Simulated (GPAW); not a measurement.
# GPAW on Pr2Al5Cu5 (Pmmm, 12 atoms in the cell)

No slip was planted in this input, yet its SCF did not converge at the first settings. Method: DFT LDA (Perdew-Wang 92), plane waves, GPAW PAW datasets LDA (gpaw-data 1.0.1).

Input as run:

```python
from ase import Atoms
from ase.dft.kpoints import monkhorst_pack
from ase.units import GPa
from gpaw import GPAW, PW

atoms = Atoms(['Pr', 'Pr', 'Al', 'Al', 'Al', 'Al', 'Al', 'Cu', 'Cu', 'Cu', 'Cu', 'Cu'],
              cell=[[4.071240, 0.000000, 0.000000],
                    [0.000000, 5.288660, 0.000000],
                    [0.000000, 0.000000, 9.607240]],
              scaled_positions=[[0.000000, 0.500000, 0.000000],
                                [0.000000, 0.000000, 0.500000],
                                [0.000000, 0.500000, 0.331860],
                                [0.000000, 0.500000, 0.668140],
                                [0.000000, 0.000000, 0.814070],
                                [0.000000, 0.000000, 0.185930],
                                [0.500000, 0.000000, 0.000000],
                                [0.500000, 0.500000, 0.500000],
                                [0.500000, 0.746920, 0.248090],
                                [0.500000, 0.253080, 0.751910],
                                [0.500000, 0.253080, 0.248090],
                                [0.500000, 0.746920, 0.751910]],
              pbc=True)

atoms.set_initial_magnetic_moments([2.0, 2.0, 0.0, 0.0, 0.0, 0.0, 0.0, 0.0, 0.0, 0.0, 0.0, 0.0])

calc = GPAW(spinpol=True,
            mode=PW(800),
            xc='LDA',
            kpts=monkhorst_pack((5, 4, 2)) + [0.5 / 5, 0, 0],
            occupations={'name': 'marzari-vanderbilt', 'width': 0.1},
            nbands=-18,
            symmetry={'symmorphic': False, 'tolerance': 0.0005},
            maxiter=150,
            txt='-')

atoms.calc = calc

energy = atoms.get_potential_energy()
print('Energy (eV):', round(energy, 6))
forces = atoms.get_forces()
print('Forces (eV/Ang):')
print(forces.round(5))
stress = atoms.get_stress()
print('Stress (GPa, Voigt):', (stress / GPa).round(4))
```

Output, abridged:

```
     iter     time        total  log10-change:  magmom
                         energy   eigst   dens
iter:   1 --:--:--   -91.651354                   +4.0065
iter:   2 --:--:--   -78.600489   -0.68  -0.95    +1.4940
iter:   3 --:--:--   -75.417477   +0.68  -1.02    +0.1569
iter:   4 --:--:--   -67.567839   -0.45  -0.95    +1.0415
iter:   5 --:--:--   -71.119072   -0.93  -1.22    +0.8240
   [... 47 lines left out ...]
iter:  53 --:--:--   -60.630626   -2.33  -1.81    -3.3121
iter:  54 --:--:--   -58.997222   -1.98  -1.85    -1.8893
iter:  55 --:--:--   -59.093920   -2.98  -1.72    -2.8291
iter:  56 --:--:--   -59.102145   -2.79  -1.83    -2.6968
iter:  57 --:--:--   -59.095343c  -2.79  -1.77    -2.8063
   [... lines left out ...]
iter: 149 --:--:--   -59.350586   -2.89  -1.71    +0.0164
iter: 150 --:--:--   -59.696360   -2.94  -1.75    -0.1914

Did not converge!

Here are some tips:

1) Make sure the geometry and spin-state is physically sound.
2) Use less aggressive density mixing.
3) Solve the eigenvalue problem more accurately at each scf-step.
4) Use a smoother distribution function for the occupation numbers.
5) Try adding more empty states.
6) Use enough k-points.
7) Don't let your structure optimization algorithm take too large steps.
8) Solve the Poisson equation more accurately.
9) Better initial guess for the wave functions.

See details here:

    https://gpaw.readthedocs.io/documentation/convergence.html
Traceback (most recent call last):
   [... frames left out ...]
gpaw.KohnShamConvergenceError: Did not converge!  See text output for help.
```

Q: Which changes of the SCF settings fix it?

A: Several could match; the one computed here: Convergence came with: occupations.name: marzari-vanderbilt → fermi-dirac; occupations.width: 0.1 eV → 0.2 eV. This cures the convergence only: the run started with parallel moments of 2 μB on both Pr atoms and ended with no net moment. Wide smearing can quench 4f moments, so this need not be the magnetic ground state. The mixer runs were stopped by a time limit before 150 iterations, so they don't show whether those changes would have worked.

```csv
change,ending,iterations,free energy with smearing (eV/atom),net moment (μB/atom)
mixer.beta: default → 0.05; mixer.weight: default → 20,time limit,115,–,–
mixer.beta: default → 0.05; mixer.weight: default → 10,time limit,122,–,–
mixer.beta: default → 0.4,time limit,79,–,–
mixer.beta: default → 0.15,time limit,97,–,–
occupations.name: marzari-vanderbilt → fermi-dirac; occupations.width: 0.1 eV → 0.2 eV,converged,54,-4.9978,0.00
```

The starting cell comes from a database of computed structures (which also holds hypothetical and non-ambient phases and stackings), without a prior relaxation at this level.
